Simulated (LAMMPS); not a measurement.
MD from the crystal across the composition of CeO2 (fluorite) with a share x of Ce sites La and one O vacancy for every two La, so that the cell stays neutral. The temperature isn't the same in all rows. Values per atom count only the atoms present, so the vacancies alone raise the volume per atom. Enthalpies count from separated ions.

Model: classical MD, Buckingham potential of Lewis and Catlow, J. Phys. C 18, 1149 (1985), first set, used with rigid ions (no shells), PPPM sums, short-range terms cut at 10 Å, modified for these runs by an r^-4 repulsive force inside the short-range force's maximum, run in LAMMPS.

```csv
x,volume,state,enthalpy,T (K)
0.08,14.326 ± 0.003 Å³/atom,"crystal in place, with slow hops of O within 100 ps",-33.3001 ± 0.0003 eV/atom,1200
0.16,14.575 ± 0.002 Å³/atom,"crystal in place, with slow hops of O within 100 ps",-32.7609 ± 0.0006 eV/atom,1000
0.3,15.195 ± 0.002 Å³/atom,crystal with O moved off the starting sites; no diffusion seen in 100 ps,-31.6498 ± 0.0008 eV/atom,1000
```

Caution: the potential ionic pair potential lewis1985a is fitted to static crystal properties with a polarisable anion, which is rigid here.

Caution: the random arrangement on this lattice is imposed, and need not be a phase that exists in equilibrium.

Caution (row 0.3): a run this short can hold a crystal over, or a liquid under, the potential's own melting point, which these runs don't give.

States go by the mean squared displacement: a species diffuses where it passes 1.5 Å², still rises and gives D over 1e-6 cm²/s; a crystal has left its structure where atoms lie 0.35 Å off their sites on average or a cubic box changes its shape by 3 %, or the axial ratios of another lie 8 % off the starting cell's, which the potential's own relaxation can also do.

Uncertainties are statistical and leave out the potential's own error.
